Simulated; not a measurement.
The reference is a 12-atom supercell of MoSe₂ in the 2H-MoS2 type structure (space group P6_3/mmc, No. 194; a = 3.2770 Å, c = 12.7310 Å; layered, stacked along the Cartesian z axis) at its relaxed geometry.

Calculations: PBE-D3(BJ), no spin-orbit coupling, earlier PAW set.

Base values:

| Property | Result |
|---|---|
| Mean distance from the defect site to its nearest host atoms | 4.77 bohr |

One thing is altered: one Mo atom is removed per cell (the cell is only 3.28 Å wide along one in-plane direction, so the vacancies form unbroken rows and half the Mo atoms of one layer are missing), atoms relaxed at fixed cell, starting from a slightly rattled geometry.

Problem. Estimate the effect on the mean distance from the defect site to its nearest host atoms.

Solution. The mean distance from the defect site to its nearest host atoms shrinks by 0.53 bohr, from 4.77 bohr to 4.24 bohr.

Problem. What does the calculation give for the largest displacement of a host atom from its site in the perfect cell after the change?

Solution. The largest displacement of a host atom from its site in the perfect cell amounts to 1.83 Å.

The cell is small, so the values are those of an ordered compound at a high defect concentration; dilute-limit values will differ. Seeded moments were not kept for Mo vacancy. The defect cell is spin-polarised and ends with 0.0 μB.
